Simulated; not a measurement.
Take HgTe in the zinc blende structure (space group F-43m, No. 216; a = 6.573 Å) as the base. Axes: x, y, z lie along the cube axes.

Structures relaxed with r2SCAN (plane waves to 500 eV, PAW, without spin-orbit coupling).

Base:

Simulated powder pattern, Cu Kα1, λ = 1.54056 Å (kinematic, ideal powder, no thermal factors, no anomalous dispersion; the 10 strongest lines at most, above 2 %, up to 2θ = 90°):

```tsv
2θ (°)	I/Imax (%)	hkl
23.42	100	(111)
27.11	5.5	(200)
38.72	78	(220)
45.75	52	(311)
55.91	13	(400)
61.44	22	(331)
70.08	28	(422)
75.03	16	(511)
83.05	8.9	(440)
87.79	17	(531)
```

Now apply this change: the cell is stretched by 1.00 % along z with no lateral relaxation; the atoms relax in the strained cell.

Predict the new powder pattern.


Simulated powder pattern, Cu Kα1, λ = 1.54056 Å (kinematic, ideal powder, no thermal factors, no anomalous dispersion; the 10 strongest lines at most, above 2 %, up to 2θ = 90°):

| 2θ (°) | d (Å) | I/Imax (%) | indices along (x, z, y) |
|---|---|---|---|
| 23.34 | 3.807 | 100 | (111) |
| 38.52 | 2.335 | 52 | (220) |
| 38.72 | 2.324 | 26 | (202) |
| 45.35 | 1.998 | 18 | (131) |
| 45.70 | 1.984 | 34 | (311) |
| 55.91 | 1.643 | 8.9 | (400) |
| 61.12 | 1.515 | 15 | (331) |
| 69.55 | 1.351 | 9.4 | (242) |
| 69.94 | 1.344 | 18 | (422) |
| 74.99 | 1.265 | 8.1 | (511) |

The indices in this last table refer to the base's conventional cell and are written in the order x, z, y, so the second one belongs to the stretched axis z; one set is shown for lines that coincide. The space group is now I-4m2 (No. 119).

Whether these cells are dynamically stable was not tested. All final runs are without spin polarisation.

The program is a quantum-chemistry and plane-wave code.
